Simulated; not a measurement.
A structure of HfS2 on ZrS2 (ZrS2 octahedral (1T); HfS2 octahedral (1T); layers strained to one cell) off equilibrium:

```
CELL_PARAMETERS angstrom
      3.64892     0.00000     0.00000
     -1.82446     3.16006     0.00000
      0.00000     0.00000    26.90000
ATOMIC_POSITIONS crystal
  S  0.66667 0.33333 0.33457
  Zr 0.00000 0.00000 0.38848
  S  0.33333 0.66667 0.44238
  S  0.66667 0.33333 0.55762
  Hf 0.00000 0.00000 0.61152
  S  0.33333 0.66667 0.66543
```

The numbers are results of PBE+D3(BJ) (plane waves to 420 eV, PAW), not measurements. Spin–orbit coupling is left out. Its k-point mesh 9×9×1, Fermi–Dirac width 0.01 eV. A dipole correction is on.

Q: What forces act on the atoms (eV/Å, in the order given)?

A: 
| atom | Fx | Fy | Fz |
|---|---|---|---|
| S1 | 0.000 | 0.000 | -0.088 |
| Zr2 | 0.000 | 0.000 | 0.046 |
| S3 | 0.000 | 0.000 | 0.131 |
| S4 | 0.000 | 0.000 | 0.064 |
| Hf5 | 0.000 | 0.000 | -0.045 |
| S6 | 0.000 | 0.000 | -0.109 |
